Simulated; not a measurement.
**Several settings converged on Mo (Im-3m, 1 atom in the cell)**

```
CELL_PARAMETERS angstrom
     -1.56713     1.56713     1.56713
      1.56713    -1.56713     1.56713
      1.56713     1.56713    -1.56713
ATOMIC_POSITIONS crystal
  Mo 0.00000 0.00000 0.00000
```

Base method: LDA (PW92), default PAW files made with PBE (plane waves).

Base settings: basis.ecutwfc = 30.9 Ry; kpoints.mp_grid.grid = 15 15 15; hamiltonian.xc = lda; hamiltonian.pseudopotentials = {kind: paw} (the program's default PAW files); scf.occupations.method = fermi_dirac; scf.occupations.width = 0.0073 Ry.

The count of work is k-points × plane waves × bands × iterations; it is no time. 

**The width of Fermi-Dirac smearing**

In this ladder: kpoints.mp_grid.grid = 24 24 24.

Narrow widths need finer meshes than wide ones, so the last steps can hold mesh noise.

Only quantities that move along the ladder and can be compared are tabulated; pressure and forces are left out, as mesh noise rules them at narrow widths.

```tsv
scf.occupations.width	free energy less the last step's (meV/atom)	energy extrapolated to zero width less the last step's (meV/atom)
0.0735 Ry	-1489.85	139.79
0.0367 Ry	-302.05	41.65
0.022 Ry	-90.49	7.04
0.0147 Ry	-32.86	1.26
0.0073 Ry	0.00	0.00
```

Widest scf.occupations.width that holds the energy extrapolated to zero width within 2 meV/atom: not settled: the last two steps still differ by 1.3 meV/atom, over half the tolerance, so the ladder does not show it.

Widest scf.occupations.width that holds the free energy within 5 meV/atom: not settled: the last two steps still differ by 33 meV/atom, over half the tolerance, so the ladder does not show it.

The extrapolation to zero width removes most of the smearing's effect on the energy.

**The width of Methfessel-Paxton smearing**

In this ladder: kpoints.mp_grid.grid = 24 24 24; scf.occupations.method = methfessel_paxton.

Narrow widths need finer meshes than wide ones, so the last steps can hold mesh noise.

Only quantities that move along the ladder and can be compared are tabulated; pressure and forces are left out, as mesh noise rules them at narrow widths.

```csv
scf.occupations.width,free energy less the last step's (meV/atom)
0.0367 Ry,1.22
0.022 Ry,-0.02
0.0147 Ry,-0.11
0.0073 Ry,-0.07
0.0037 Ry,0.00
```

Widest scf.occupations.width that holds the free energy within 0.5 meV/atom of the last step, with all finer ones: 0.022 Ry; the step before is off by 1.2 meV/atom.

**The mesh under tetrahedron occupations**

In this ladder: scf.occupations.method = tetrahedron; scf.occupations.width = default.

Only quantities that move along the ladder and can be compared are tabulated.

| kpoints.mp_grid.grid | free energy less the last step's (meV/atom) | pressure (GPa) | count of work / last |
|---|---|---|---|
| 6 6 6 | -4.45 | -5.42 | 0.013 |
| 8 8 8 | 5.40 | -5.03 | 0.023 |
| 9 9 9 | 2.69 | -5.39 | 0.028 |
| 12 12 12 | -1.10 | -5.73 | 0.057 |
| 14 14 14 | 4.23 | -5.74 | 0.082 |
| 18 18 18 | 0.92 | -5.91 | 0.18 |
| 22 22 22 | -0.09 | -5.99 | 0.31 |
| 28 28 28 | 0.31 | -6.04 | 0.59 |
| 34 34 34 | 0.00 | -6.08 | 1.0 |

Coarsest kpoints.mp_grid.grid that holds the free energy within 1 meV/atom of the last step, with all finer ones: 18 18 18, at 0.18 of the last step's count of work; the step before is off by 4.2 meV/atom.

Coarsest kpoints.mp_grid.grid that holds the pressure within 0.2 GPa of the last step, with all finer ones: 18 18 18, at 0.18 of the last step's count of work; the step before is off by 0.34 GPa.

Two neighbours can agree and both be off: 12 12 12 and 14 14 14 differ by 0.01 GPa in the pressure, yet lie about 0.34 GPa from the last step.

On the base run: the starting cell has typed, rounded lattice constants, without a prior relaxation at this level. Its lattice was rescaled by up to half a per cent. Spin polarisation is off. In the base run, with a pressure of about -6 GPa the cell is away from its equilibrium volume at this level. The program's pressure includes its estimate of the finite-basis (Pulay) stress.

Left out of this page: 4 runs of the series outside the window shown, repeating another row's setting, or not comparable; 1 run of the series unsound by tests on forces, stress, charge or solver warnings.

Keys are those of the program.
